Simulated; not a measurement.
Starting structure for OH on the 1x1 (110) surface of 3C silicon carbide (cut with top plane C + Si), one in a 2x2 cell, started at the site 'over C at depth 1.5 Å'.

Host crystal: 3C silicon carbide, with a band gap (PBE, scalar-relativistic without spin-orbit coupling).

```yaml
crystal:
  lattice:
    - [6.19426, 0.00000, 0.00000]
    - [0.00000, 8.76000, 0.00000]
    - [0.00000, 0.00000, 27.00000]
  atoms:
    - { symbol: C, position: [0.00000, 0.36841, 0.35704] }
    - { symbol: C, position: [0.00000, 0.86841, 0.35704] }
    - { symbol: C, position: [0.50000, 0.36841, 0.35704] }
    - { symbol: C, position: [0.50000, 0.86841, 0.35704] }
    - { symbol: Si, position: [0.25000, 0.27125, 0.36602] }
    - { symbol: Si, position: [0.25000, 0.77125, 0.36602] }
    - { symbol: Si, position: [0.75000, 0.27125, 0.36602] }
    - { symbol: Si, position: [0.75000, 0.77125, 0.36602] }
    - { symbol: C, position: [0.25000, 0.11854, 0.41341] }
    - { symbol: C, position: [0.25000, 0.61854, 0.41341] }
    - { symbol: C, position: [0.75000, 0.11854, 0.41341] }
    - { symbol: C, position: [0.75000, 0.61854, 0.41341] }
    - { symbol: Si, position: [0.00000, 0.99658, 0.41191] }
    - { symbol: Si, position: [0.00000, 0.49658, 0.41191] }
    - { symbol: Si, position: [0.50000, 0.99658, 0.41191] }
    - { symbol: Si, position: [0.50000, 0.49658, 0.41191] }
    - { symbol: C, position: [0.00000, 0.37268, 0.47117] }
    - { symbol: C, position: [0.00000, 0.87268, 0.47117] }
    - { symbol: C, position: [0.50000, 0.37268, 0.47117] }
    - { symbol: C, position: [0.50000, 0.87268, 0.47117] }
    - { symbol: Si, position: [0.25000, 0.24764, 0.47189] }
    - { symbol: Si, position: [0.25000, 0.74764, 0.47189] }
    - { symbol: Si, position: [0.75000, 0.24764, 0.47189] }
    - { symbol: Si, position: [0.75000, 0.74764, 0.47189] }
    - { symbol: C, position: [0.25000, 0.12267, 0.52883] }
    - { symbol: C, position: [0.25000, 0.62267, 0.52883] }
    - { symbol: C, position: [0.75000, 0.12267, 0.52883] }
    - { symbol: C, position: [0.75000, 0.62267, 0.52883] }
    - { symbol: Si, position: [0.00000, 0.99762, 0.52811] }
    - { symbol: Si, position: [0.00000, 0.49762, 0.52811] }
    - { symbol: Si, position: [0.50000, 0.99762, 0.52811] }
    - { symbol: Si, position: [0.50000, 0.49762, 0.52811] }
    - { symbol: C, position: [0.00000, 0.36850, 0.58659] }
    - { symbol: C, position: [0.00000, 0.86850, 0.58659] }
    - { symbol: C, position: [0.50000, 0.36850, 0.58659] }
    - { symbol: C, position: [0.50000, 0.86850, 0.58659] }
    - { symbol: Si, position: [0.25000, 0.24654, 0.58809] }
    - { symbol: Si, position: [0.25000, 0.74654, 0.58809] }
    - { symbol: Si, position: [0.75000, 0.24654, 0.58809] }
    - { symbol: Si, position: [0.75000, 0.74654, 0.58809] }
    - { symbol: C, position: [0.25000, 0.11836, 0.64296] }
    - { symbol: C, position: [0.25000, 0.61836, 0.64296] }
    - { symbol: C, position: [0.75000, 0.11836, 0.64296] }
    - { symbol: C, position: [0.75000, 0.61836, 0.64296] }
    - { symbol: Si, position: [0.00000, 0.02120, 0.63398] }
    - { symbol: Si, position: [0.00000, 0.52120, 0.63398] }
    - { symbol: Si, position: [0.50000, 0.02120, 0.63398] }
    - { symbol: Si, position: [0.50000, 0.52120, 0.63398] }
    - { symbol: O, position: [0.00000, 0.36850, 0.67852] }
    - { symbol: H, position: [0.08879, 0.36850, 0.70815] }
```

Level of theory: PBE (plane waves to 420 eV, PAW).

Model: 50-atom slab, 7.7 Å thick at the start under the adsorbate (thin: gaps and levels are the slab's own), 3x3x1 mesh, Fermi-Dirac 0.01 eV, dipole correction, 24 atoms held, the rest relaxed; no symmetry held; spin-polarised, no spin-orbit, no U, no dispersion correction. Held atoms (counted from 1): 1, 2, 3, 4, 5, 6, 7, 8, 9, 10, 11, 12, 13, 14, 15, 16, 17, 18, 19, 20, 21, 22, 23, 24.

Task: Which atoms move most when this structure relaxes, how far, and what energy is gained?

Result: the energy falls by 1.57 eV. The run ends with a moment of 1.0 μB a cell. At the end it is bonded to Si. In PBE it is, or lies within 0.03 eV of, the lowest of the starts that converged. Moves over a fifth of the largest (Å, atoms counted from 1):

```
atom     Δx     Δy     Δz
----  -----  -----  -----
H50   -0.10  -0.59  -0.34
O49   -0.02   0.27   0.51
Si46   0.05  -0.19   0.33
```

Path of the relaxation:

```csv
step,E − E_final (eV)
1,1.572
3,0.308
7,0.163
9,0.120
11,0.073
13,0.017
17,0.000
19,0.000
```
